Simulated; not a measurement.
**Cs, response to strain**

Start from Cs in the bcc (W type) structure (space group Im-3m, No. 229; a = 6.007 Å; relaxed with 0.1 eV smearing). Axes: x, y, z lie along the cube axes.

Strains are applied to the cell and any free atomic positions relax.

Calculations: PBEsol, no spin-orbit coupling.

Notes on the quantities. energy relative to the base: free energy F.

| variant | volume per atom | energy relative to the base |
|---|---|---|
| base | 108.39 Å³ | 0 meV/atom |
| tensor shear ε_xy = +1.14 % | 108.37 Å³ | +0.3 meV/atom |
| tensor shear ε_xy = +0.57 % | 108.38 Å³ | +0.1 meV/atom |
| tensor shear ε_xy = +0.29 % | 108.39 Å³ | 0.0 meV/atom |
| tensor shear ε_xy = +1.43 % | 108.37 Å³ | +0.5 meV/atom |
| tensor shear ε_xy = +2.00 % | 108.34 Å³ | +0.9 meV/atom |
| tensor shear ε_xy = +0.86 % | 108.38 Å³ | +0.2 meV/atom |
| tensor shear ε_xy = +1.71 % | 108.36 Å³ | +0.6 meV/atom |

No phonon test of stability was made. The final runs are not spin-polarised.
